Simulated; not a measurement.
Migration barriers: Al-vacancy pair in rock-salt TiN, neutral cell

Defect migration in rock-salt TiN: Al-vacancy pair (Al on one host Ti site, one Ti site vacant), neutral cell. The numbers are results of PBE, PAW (plane waves to 420 eV), not measurements.

64-site cell at the relaxed PBE lattice, a 2×2×2 k-point mesh shifted by half a step, smearing 0.10 eV, spin-restricted, no finite-size correction. Energies are static. Forms of the defect that were not tried may lie lower.

Barriers: single points on a 4×4×4 k-point mesh shifted by half a step at the bands' geometries (they differ from the bands' own by up to 0.12 eV, and are uncertain by about as much).

```json
[
 {"Route": "the Al atom itself jumps into the vacancy (Al-vacancy distance between ideal sites 3.00 Å throughout)", "Start site over the lowest site run (eV)": "0.00", "Hop (Å)": "2.82", "Forward barrier (eV)": "2.13", "Backward barrier (eV)": "2.13", "Neighbours at the start": "2 N at 2.01, 2 N at 2.06, 2 N at 2.12 Å", "Neighbours at the saddle": "2 N at 1.76, 2 N at 2.07 Å", "Saddle order": "not checked, on a symmetry element", "Forward, on the band's own sampling (eV)": "2.01"}
]
```

Paths come from nudged elastic bands with a climbing image.  A band can be held on a symmetry element, so unchecked saddle points there may be too high.
